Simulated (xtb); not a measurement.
xtb 6.7.1, GFN2-xTB: Ni(NMe2)2(dme) (C[N](C)[Ni]1([N](C)C)<-[O](C)CC[O]->1C), charge 0, multiplicity 3, 35 atoms. The geometry is a generated start, not checked to be a minimum at this level.

| Item | Value |
|---|---|
| run flags | --grad |
| method | GFN2-xTB |
| --acc | 1 (default) |
| --etemp (K) | 300 (default) |
| basis functions | 80 |
| valence electrons | 86 |

Charge 0 and multiplicity 3 are set for this test and not shown to be the ground state. GFN-xTB has no spin term: --uhf 2 sets the occupations alone.

One run each on 1 thread. Values of broydamp tried: 0.02, 0.05, 0.1, 0.2, 0.4 (default), 0.6, 0.8, 1.

**Question.** How does the count of SCC iterations change with broydamp, and where is it least?

**Answer.** Fewest SCC iterations, within one of each other: 0.4 (default) with 15, 0.6 with 15, 0.8 with 15, 1 with 16. The count rises to 29 at 0.02. All converge to one solution.

```json
[
 {"broydamp": "0.02", "SCC iterations": "29", "end": "same solution"},
 {"broydamp": "0.05", "SCC iterations": "26", "end": "same solution"},
 {"broydamp": "0.1", "SCC iterations": "22", "end": "same solution"},
 {"broydamp": "0.2", "SCC iterations": "18", "end": "same solution"},
 {"broydamp": "0.4 (default)", "SCC iterations": "15", "end": "same solution"},
 {"broydamp": "0.6", "SCC iterations": "15", "end": "same solution"},
 {"broydamp": "0.8", "SCC iterations": "15", "end": "same solution"},
 {"broydamp": "1", "SCC iterations": "16", "end": "same solution"}
]
```
